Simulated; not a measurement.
## InN: pressure series

Consider InN in the wurtzite structure (space group P6_3mc, No. 186; a = 3.5809 Å, c = 5.7882 Å).

Cell and atoms are relaxed at each pressure.

Computed with PBE, scalar-relativistic without spin-orbit coupling, earlier PAW set.

```json
[
 {"P (GPa)": "-1.98", "V (Å³/atom)": "16.344"},
 {"P (GPa)": "-0.98", "V (Å³/atom)": "16.202"},
 {"P (GPa)": "0.88", "V (Å³/atom)": "15.955"},
 {"P (GPa)": "2.10", "V (Å³/atom)": "15.805"},
 {"P (GPa)": "4.50", "V (Å³/atom)": "15.530"},
 {"P (GPa)": "9.00", "V (Å³/atom)": "15.078"},
 {"P (GPa)": "15.00", "V (Å³/atom)": "14.569"}
]
```

Question: Fit a third-order Birch–Murnaghan equation of state.

Answer: Least squares on P(V) = (3B₀/2)[(V₀/V)^(7/3) − (V₀/V)^(5/3)]·[1 + (3/4)(B₀′ − 4)((V₀/V)^(2/3) − 1)] gives V₀ = 16.07 Å³/atom, B₀ = 122 GPa and B₀′ = 4.6.

A case with no gap was solved on a k-mesh chosen for an insulator, which is coarse for it. Load acts through the strain it causes; cell and atoms are relaxed under it. Whether these cells are dynamically stable was not tested. Tetrahedral semiconductors of this kind turn to denser phases somewhere between about 1 and 50 GPa; those were not computed, so compressed cells here can lie past the real transition. All final runs are without spin polarisation.
